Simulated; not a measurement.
Symmetric slabs, relaxed from ideal cuts in 1x1 cells, of elemental solids: surface energy (J/m²) by functional, in the program (plane waves, PAW). All structures are PBE's; the other columns are single points with references at the same level. No spin-orbit coupling, Hubbard U or dispersion.

| system | PBE | LDA | PBEsol | RPBE | r2SCAN |
|---|---|---|---|---|---|
| bcc Nb (210), ideal cut with outer spacing 0.74 Å | 2.26 | 2.61 | 2.52 | ___ | 2.39 |
| alpha gallium (201), ideal cut with outer spacing 0.34 Å | 0.55 | 0.79 | 0.71 | 0.43 | 0.72 |
| hcp Zr (20-21), ideal cut with outer spacing 0.23 Å | 1.65 | 1.84 | 1.80 | 1.54 | ___ |
| fcc Pt (210), ideal cut with outer spacing 0.89 Å | 1.92 | 2.55 | 2.36 | 1.65 | 2.13 |
| hcp Zn (21-31), ideal cut with outer spacing 0.14 Å | 0.79 | 1.09 | 1.02 | 0.64 | 0.97 |
| fcc Pb (210), ideal cut with outer spacing 1.13 Å | 0.36 | 0.53 | 0.48 | 0.26 | 0.38 |
| hcp Cd (21-30), ideal cut with outer spacing 0.33 Å | 0.46 | ___ | 0.71 | 0.29 | 0.64 |
| fcc Ni, ferromagnetic (210), ideal cut with outer spacing 0.79 Å | 2.43 | 3.06 | 2.86 | 2.16 | – |
| bcc Li (210), ideal cut with outer spacing 0.77 Å | 0.50 | 0.55 | 0.53 | 0.47 | 0.52 |
| hcp Os (11-22), ideal cut with outer spacing 1.16 Å | 3.81 | 4.42 | 4.28 | 3.57 | 4.10 |
| hcp Hf (21-31), ideal cut with outer spacing 0.17 Å | 1.88 | 2.11 | 2.06 | 1.76 | 2.06 |
| hcp Os (10-12), ideal cut with outer spacing 1.07 Å | 3.62 | 4.24 | 4.10 | 3.38 | ___ |

Q: Complete the blanks.

A: 
- bcc Nb (210), ideal cut with outer spacing 0.74 Å, RPBE: 2.10
- hcp Zr (20-21), ideal cut with outer spacing 0.23 Å, r2SCAN: 1.79
- hcp Cd (21-30), ideal cut with outer spacing 0.33 Å, LDA: 0.81
- hcp Os (10-12), ideal cut with outer spacing 1.07 Å, r2SCAN: 3.89

The rows are a random draw from the class, without slabs that broke up, higher cuts of a face and adsorbates that left their site. Mean shift from PBE over these rows: LDA 0.36 J/m² (from 0.05 to 0.64, 12 rows); PBEsol 0.26 J/m² (from 0.03 to 0.47, 12 rows); RPBE -0.17 J/m² (from -0.27 to -0.03, 12 rows); r2SCAN 0.16 J/m² (from 0.01 to 0.29, 11 rows).

The program is an electronic-structure code.
